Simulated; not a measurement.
Functionals compared on the clean (0001) surface of hexagonal WC (cut with top plane W), in the program (plane waves, PAW). The structure was relaxed with PBE; the other rows are single points on it. Cutoff 420 eV (500 eV for r2SCAN).

Host crystal: hexagonal WC, a metal or without a clear band gap (PBE).

Model: 28-atom slab in a 2x2 surface cell, 8.4 Å thick at the start (thin: gaps and levels are the slab's own), 6x6x1 mesh, Fermi-Dirac 0.1 eV, dipole correction, 12 atoms held, the rest relaxed; held to the start's symmetry, so lower structures may exist; no spin, no spin-orbit, no U. These notes are the PBE run's.

| functional | work function of the top face (eV) | rough cost of the single point |
|---|---|---|
| PBE | 4.90 | – |
| RPBE | … | around 2.0 core-minutes (rough) |
| r2SCAN | 5.07 | around 4 core-minutes (rough) |

Problem. Some entries are withheld; supply them.

Solution. 
- RPBE, work function of the top face (eV): 4.78

The program is a first-principles code.
